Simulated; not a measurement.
Consider a (001) superlattice of 6 double layers of GaP and 6 of Ga0.5In0.5P (both in the zinc blende type), in-plane lattice that of GaP; the cell holds Ga36P48In12 (the alloy is one fixed pattern in a 16-atom cell, repeated, and so ordered). Offsets are the edge of Ga0.5In0.5P less that of GaP.

Levels used, each named beside its values: PBE (plane waves to 420 eV, PAW); HSE06 (plane waves to 420 eV, PAW). Geometries and values that name no level are of the first. Scalar-relativistic, without spin–orbit coupling; PBE gaps are too small against experiment. Its k-point mesh 3×3×1, Fermi–Dirac width 0.01 eV. HSE06 ran on meshes of its own (5×5×4, 2×2×3); its edges and gaps are taken over the mesh and over extra points off it, mostly where PBE has its edges.

### Question
Predict its period, gap and band alignment.

### Answer
- period: 34.30 Å
- in-plane lattice vector: 7.788 Å
- PBE gap of the superlattice over the mesh and listed points off it: 1.14 eV
- valence offset, Ga0.5In0.5P less GaP (PBE): +0.22 eV
- conduction offset, Ga0.5In0.5P less GaP (PBE): -0.45 eV
- alignment (PBE): type I (straddling)
- valence offset, Ga0.5In0.5P less GaP (HSE06 edges on the PBE line-up): +0.24 eV
- conduction offset, Ga0.5In0.5P less GaP (HSE06 edges on the PBE line-up): -0.34 eV
- alignment (HSE06 edges on the PBE line-up): type I (straddling)
